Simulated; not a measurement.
# One base run on BP (F-43m, 2 atoms in the cell) and variants with one or two settings moved

```
BP
1.0
    0.00000     2.23231     2.23231
    2.23231     0.00000     2.23231
    2.23231     2.23231     0.00000
B P
1 1
Direct
  0.00000   0.00000   0.00000
  0.25000   0.25000   0.25000
```

Base run A: PBE, PAW files, self-consistent single point.

Its settings: basis.ecutwfc = 420 eV; kpoints.mp_grid.grid = 13 13 13; hamiltonian.xc = pbe; hamiltonian.pseudopotentials = {kind: paw} (the program's default PAW files); scf.occupations.method = fixed.

The starting cell comes from a database of computed structures (which also holds hypothetical and non-ambient phases and stackings), without a prior relaxation at this level. Its lattice was rescaled by a random factor within 2.5 % of one. In the base run, with a pressure of about 10 GPa the cell is away from its equilibrium volume at this level. The program's pressure includes its estimate of the finite-basis (Pulay) stress.

ΔF is the free energy per atom less that of run A. A dash stands where there is no value to compare (another energy zero or no entropy term, no result, no spin, no clean gap, or a mesh too coarse for one). Total energies depend on the potentials, the functional and any Hubbard or dispersion term, so they are compared only between runs that share all of them.

Runs D sample the zone with one or two k-points, far too few for so small a cell.

Runs:
- B: 2 x 2 x 2 supercell, mesh divided and rounded up; kpoints.mp_grid.grid: 13 13 13 → 7 7 7
- C: hamiltonian.dispersion: default → d3bj [PBE-D3BJ]
- D: kpoints.mp_grid.grid: 13 13 13 → 1 1 1
- E: crystal.symmetry.detect: default → false
- F: scf.mixing.algorithm: default (the program chose MSR1) → anderson; scf.mixing.ndim: default → 20
- G: scf.mixing.algorithm: default (the program chose MSR1) → broyden; scf.mixing.beta: default → 0.1
- H: basis.precision: default → f64

| run | ΔF (meV/atom) | pressure (GPa) | gap on the mesh (eV) | k-points | valence electrons |
|---|---|---|---|---|---|
| A | 0.00 | 10.03 | 1.195 | 84 | 8 |
| B | -0.01 | 10.03 | 1.168 | 20 | 64 |
| C | – | 5.14 | 1.195 | 84 | 8 |
| D | 11312.9 | 123.26 | 2.954 | 1 | 8 |
| E | 0.00 | 10.03 | 1.195 | 1099 | 8 |
| F | 0.00 | 10.03 | 1.195 | 84 | 8 |
| G | 0.00 | 10.03 | 1.195 | 84 | 8 |
| H | 0.00 | 10.03 | 1.195 | 84 | 8 |

Run D against A: The free energy goes up by 11.3 eV/atom, the pressure goes from 10.03 to 123.3 GPa and the gap on the mesh goes from 1.195 to 2.954 eV.

Run B against A: The free energy hardly moves (within 1 meV/atom), the pressure stays at 10.03 GPa and the gap on the mesh goes from 1.195 to 1.168 eV.

Keys are those of the program.
